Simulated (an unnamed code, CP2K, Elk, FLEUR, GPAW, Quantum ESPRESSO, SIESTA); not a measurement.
## FeTe₂ (Pnnm, 6 atoms in the cell) computed with different codes at matched settings

Self-consistent single point, at a second geometry (lattice scaled by 0.98). First geometry:

```
FeTe2
1.0
    5.24405     0.00000     0.00000
    0.00000     6.24277     0.00000
    0.00000     0.00000     3.87446
Fe Te
2 4
Cartesian
  0.00000   0.00000   0.00000
  2.62202   3.12139   1.93723
  1.17640   2.26481   0.00000
  4.06765   3.97796   0.00000
  3.79842   0.85657   1.93723
  1.44563   5.38620   1.93723
```

Shared settings, as the unnamed code writes them: kpoints.mp_grid.grid = 3 3 4; scf.occupations.method = fermi_dirac; scf.occupations.width = 0.1 eV. Potentials and cutoffs stand in the table.

```csv
code,model,ΔF from the first geometry (meV/atom),pressure (GPa),largest force (eV/Å),cutoff
GPAW,"PBEsol, GPAW PAW datasets PBEsol (made by gpaw-setup)",-8.7,2.13,0.224,800 eV
FLEUR,"PBEsol, all-electron FLAPW (FLEUR), scalar-relativistic valence",-1.9,–,0.260,Kmax 3.5 1/bohr
CP2K,"PBEsol, GPW, DZVP-MOLOPT-SR-GTH basis, GTH-PBE potentials (GTH_POTENTIALS)",32.1,8.13,0.350,grid 600 Ry
Elk,"PBEsol, all-electron FP-LAPW, Elk's shipped species files, APW+lo basis with extra local orbitals",-7.5,–,–,rgkmax 7.5
SIESTA,"GGA PBEsol, numerical atomic orbitals DZP, PseudoDojo PBEsol standard norm-conserving potentials (rewritten from UPF to PSML)",-4.8,3.11,0.640,grid 400 Ry
Quantum ESPRESSO,"PBEsol, PSlibrary PAW (PBE) pseudopotentials",-0.3,3.46,0.257,55 Ry
unnamed code,"PBEsol, PAW files made with PBE",-5.2,2.71,0.257,420 eV
```

A dash marks a value that a program does not give, or that is left out as unsure.

On the unnamed code's run: spin-orbit coupling is off. Spin polarisation is off, so a magnetic state, if there is one, cannot be reached.

The spread over the programs that give each value: ΔF from the first geometry within 40.8 meV/atom; pressure within 6.00 GPa; largest force within 0.416 eV/Å.

CP2K and SIESTA use small atom-centred bases, whose incompleteness enters pressures, forces and empty levels differently from a plane-wave cutoff. FLEUR and Elk treat all electrons, but the usual bases taken here (sphere radii, linearisation, local orbitals, empty states) were not tested for convergence, so the values are no reference for the others. The unnamed code's pressure is given at a fixed set of plane waves, as the other plane-wave codes print theirs; with its correction for the finite basis it is 2.78 GPa. In the pressure, CP2K (by 5.42) lies more than 1 GPa from the median of the plane-wave programs. In the force vectors, CP2K (by 0.107) and SIESTA (by 0.390) lie more than 0.08 eV/Å from the median of the plane-wave programs.

The shared mesh is coarse (it stands for a supercell whose shortest vector is 15 Å), so the values are not converged in it.

The starting cell comes from a database of computed structures (which also holds hypothetical and non-ambient phases and stackings), without a prior relaxation at this level. For this run, on top of that: lattice scaled by 0.98.

Left out of this page: ABINIT (with a known weakness of the program).

Keys are those of the unnamed code.
